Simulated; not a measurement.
Band offset of AlAs/GaAs (001) on AlAs by the potential line-up, from a (001) superlattice of 6 double layers of AlAs and 6 of GaAs (both in the zinc blende type), in-plane lattice that of AlAs; the cell holds Al6As12Ga6. Offsets are the edge of GaAs less that of AlAs.

Values marked by level come from PBE (plane waves to 420 eV, PAW); HSE06 (plane waves to 420 eV, PAW); HSE06 with spin-orbit coupling (plane waves to 420 eV, PAW). Geometries and values that name no level are of the first. Values not marked SOC have no spin–orbit coupling; PBE gaps are too small against experiment. Its k-point mesh 8×8×1, Fermi–Dirac width 0.01 eV. HSE06 ran on meshes of its own (4×4×1, 5×5×4, 4×4×3); its edges and gaps are taken over the mesh and over extra points off it, mostly where PBE has its edges.

```json
[
 {"quantity (eV)": "valence edge over the bulk's mean potential (HSE06)", "AlAs": "0.611", "GaAs": "1.219"},
 {"quantity (eV)": "conduction edge over the same (HSE06)", "AlAs": "2.743", "GaAs": "2.251"}
]
```

In the superlattice the mean electrostatic potential energy in GaAs lies -0.108 eV against that in AlAs (PBE).

Work out the offsets and the type of alignment.

Valence: 1.219 − (0.611) + (-0.108) = +0.50 eV. Conduction: 2.251 − (2.743) + (-0.108) = -0.60 eV. The junction is type I (straddling).
